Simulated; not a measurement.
The parent structure is WSi2 (space group I4/mmm, No. 139; a = 3.229 Å, c = 7.870 Å; relaxed with 0.1 eV smearing). Axes: x, y, z lie along a, b, c of the conventional cell.

(Cell as relaxed with PBE.)

Levels (PAW, earlier PAW set): PBE (420 eV, no spin-orbit coupling); r2SCAN (500 eV, spin-orbit coupling left out).

Each level relaxes its own structure.

```
base                      PBE    r2SCAN
-------------------  --------  --------
volume per atom      13.68 Å³  13.42 Å³
lattice parameter a   3.229 Å   3.212 Å
band gap                 zero      zero
```

Perturbation: a pure shear with ε_yz = ε_zy = -0.0018; the atoms relax in the strained cell.

| quantity | PBE | r2SCAN |
|---|---|---|
| stress (xx, yy, zz, yz, xz, xy; compression positive) | (0.0, 0.0, 0.0, 0.7, 0.0, 0.0) GPa | (withheld) |
| shortest interatomic distance | 2.605 Å | (withheld) |
| band gap | zero | (withheld) |

Q: Predict the r2SCAN column.

A: 
- stress (xx, yy, zz, yz, xz, xy; compression positive), r2SCAN: (0.0, 0.0, 0.0, 0.8, 0.0, 0.0) GPa
- shortest interatomic distance, r2SCAN: 2.579 Å
- band gap, r2SCAN: zero

PBE's shortest interatomic distance lies 0.026 Å above r2SCAN's (1.0 %); the two agree on the band gap. Neither level is exact; r2SCAN is the comparison here, not a measurement.

Stability against distortions was not tested. All final runs are without spin polarisation.
